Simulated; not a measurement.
Functionals compared on the (000-1) surface of wurtzite GaN, N-terminated, ideal N-terminated 1x1 (bottom of the slab: 3 H on 4 bottom sites), in the program (plane waves, PAW). The structure was relaxed with PBE; the other rows are single points on it. Cutoff 420 eV (500 eV for r2SCAN).

Set-up: 43 atoms, 12.7 Å thick at the start with caps and adatoms (thin: gaps and levels are the slab's own); mesh 4x4x1; 0.025 eV smearing; dipole correction on; 8 atoms held, the rest relaxed; start symmetry kept, larger cells not searched; spin-polarised, ending with about 3.0 μB per 2x2 cell, the cell that was run (four 1x1 surface cells); orders that need a larger cell were not tried, no spin-orbit, no U. The slab shows no gap on its mesh. In PBE it is, or lies within 0.01 eV a 1x1 cell of, the lowest of the 2 structures of its composition computed so far; subsurface sites and larger cells were not tried. These notes are the PBE run's. r2SCAN: The program's check for a lower electronic state was not made.

```json
[
 {"functional": "PBE", "work function of the top face (eV)": "5.67", "rough cost of the single point": "–"},
 {"functional": "r2SCAN", "work function of the top face (eV)": "5.35", "rough cost of the single point": "about 2.3 core-hours (a rough figure)"}
]
```

The program is a code for electronic structure.
